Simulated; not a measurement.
Take KI in the rock salt structure (space group Fm-3m, No. 225; a = 7.182 Å) as the base. Axes: x, y, z lie along the cube axes.

All numbers come from PBE/PAW, no SOC.

For the base:

The shortest interatomic distance is 3.591 Å.

Now apply this change: the cell is stretched by 3.00 % along z with no lateral relaxation; the atoms relax in the strained cell.

Task: Predict the new shortest interatomic distance and stress.

Result: The shortest interatomic distance is still 3.591 Å; the stress (xx, yy, zz, yz, xz, xy; compression positive) amounts to (-0.11, -0.11, -0.58, 0.00, 0.00, 0.00) GPa.

Whether these cells are dynamically stable was not tested.
